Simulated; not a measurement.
Formation energies of neutral defects against the elements (graphite for carbon, diatomic gases, S8), in metastable 2H silicon carbide (eV), at geometries relaxed with PBE and evaluated with PBE, r2SCAN. Each functional takes its own lowest state: for the Si vacancy the two numbers belong to different spin states, each at its own PBE geometry. Set-up: 96-site cell; 2×2×2 shifted k-points; no spin–orbit coupling; no Hubbard U; flagged in the runs: for some of the defects a host whose relaxation on this sampling wasn't shown to rest, a strain field that reaches the edge of the cell, host ions not shown at rest.

```json
[
 {"defect": "Si on the C site", "PBE": "3.96", "r2SCAN": "4.14"},
 {"defect": "Cr on the Si site", "PBE": "2.53", "r2SCAN": "2.33"},
 {"defect": "Sc on the Si site", "PBE": "2.59", "r2SCAN": "2.41"},
 {"defect": "W on the Si site", "PBE": "4.42", "r2SCAN": "4.32"},
 {"defect": "O on the C site", "PBE": "0.14", "r2SCAN": "0.30"},
 {"defect": "Si vacancy", "PBE": "7.64", "r2SCAN": "7.60"},
 {"defect": "Nb on the Si site", "PBE": "3.25", "r2SCAN": "3.07"},
 {"defect": "Sn on the Si site", "PBE": "2.95", "r2SCAN": "2.75"},
 {"defect": "Fe on the Si site", "PBE": "3.41", "r2SCAN": "3.83"}
]
```

PBE less r2SCAN: over the 9 rows with both numbers (drawn at random from the settled rows of this host; unsettled states are left out), mean 0.01 eV, median 0.10 eV, mean size 0.19 eV, from -0.43 to 0.20 eV.
